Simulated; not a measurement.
Band structure of the (100) slab of ZrO2 (cut from a parent of space group no. 225; 6 atoms in the cell).

```
CELL_PARAMETERS angstrom
      3.51686     0.00000     0.00000
     -3.51686     3.51686     0.00000
      0.00000     0.00000    15.81760
ATOMIC_POSITIONS crystal
  O  0.50000 0.50000 0.37932
  O  0.50000 0.00000 0.37932
  O  0.50000 0.00000 0.54023
  O  0.50000 0.50000 0.54023
  Zr 0.00000 0.00000 0.62068
  Zr 0.00000 0.50000 0.45977
```

Method of the run: PBE (plane waves, PAW).

Settings: kpoints.mp_grid.grid = 11 11 1; hamiltonian.xc = pbe; hamiltonian.pseudopotentials = {kind: paw} (the program's default PAW files); scf.occupations.method = fermi_dirac; scf.occupations.width = 0.05 eV; kpoints.band_path.path = [[0.5, 0.0, 0.0], [0.0, 0.0, 0.0], [0.0, 0.5, 0.0], [0.5, 0.0, 0.0]]; kpoints.band_path.npoints = 8.

The starting cell comes from a database of computed structures (which also holds hypothetical and non-ambient phases and stackings), without a prior relaxation at this level. The slab is cut from that crystal, and its faces are unrelaxed. Its lattice was rescaled in the plane by a random factor within 2.5 % of one. Spin polarisation is off, though cut faces can carry moments; the slab shows no gap. The two faces of this cut differ, and no dipole correction was used.

Levels in eV from the Fermi level, bands 21 to 28:
```
point     21     22     23     24     25    26    27    28
-----  -----  -----  -----  -----  -----  ----  ----  ----
M      -1.03  -1.03  -0.14   0.33   0.90  0.90  1.11  2.05
Γ      -2.19  -0.96  -0.46   0.29   0.29  1.09  2.01  2.52
X      -1.36  -1.35  -1.12  -0.71  -0.19  1.32  1.75  2.01
```

Bands cross the Fermi level along this path, so the cell is metallic at this level.

Keys are those of the program.
